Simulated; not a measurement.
Start of a relaxation of cubic perovskite CsSnBr3, (001) cell, strained to CsSnBr3 +3.0% (CsSnBr3 held in this type, which need not be the stable form; untilted and non-polar, as the cell's symmetry holds it, where a distortion can lie lower; held in plane at the lattice of CsSnBr3 strained by +3 %):

```yaml
crystal:
  lattice:
    - [6.06670, 0.00000, 0.00000]
    - [0.00000, 6.06670, 0.00000]
    - [0.00000, 0.00000, 5.76631]
  atoms:
    - { symbol: Cs, position: [0.00000, 0.00000, 0.00000] }
    - { symbol: Br, position: [0.50000, 0.50000, 0.00000] }
    - { symbol: Sn, position: [0.50000, 0.50000, 0.50000] }
    - { symbol: Br, position: [0.50000, 0.00000, 0.50000] }
    - { symbol: Br, position: [0.00000, 0.50000, 0.50000] }
```

Method: PBE (plane waves to 420 eV, PAW). Spin–orbit coupling is left out. Its k-point mesh 5×5×6, Fermi–Dirac width 0.01 eV.

Held fixed: cell quantities a, b, angles; free forces relaxed under 0.01 eV/Å.

**Question.** What does it relax into, and how much energy is released?

**Answer.** The energy falls by 0.005 eV, and the end has space group P4/mmm, which the start had and the run cannot lower.

```yaml
crystal:
  lattice:
    - [6.06670, 0.00000, 0.00000]
    - [0.00000, 6.06670, 0.00000]
    - [0.00000, 0.00000, 5.83836]
  atoms:
    - { symbol: Cs, position: [0.00000, 0.00000, 0.00000] }
    - { symbol: Br, position: [0.50000, 0.50000, 0.00000] }
    - { symbol: Sn, position: [0.50000, 0.50000, 0.50000] }
    - { symbol: Br, position: [0.50000, 0.00000, 0.50000] }
    - { symbol: Br, position: [0.00000, 0.50000, 0.50000] }
```
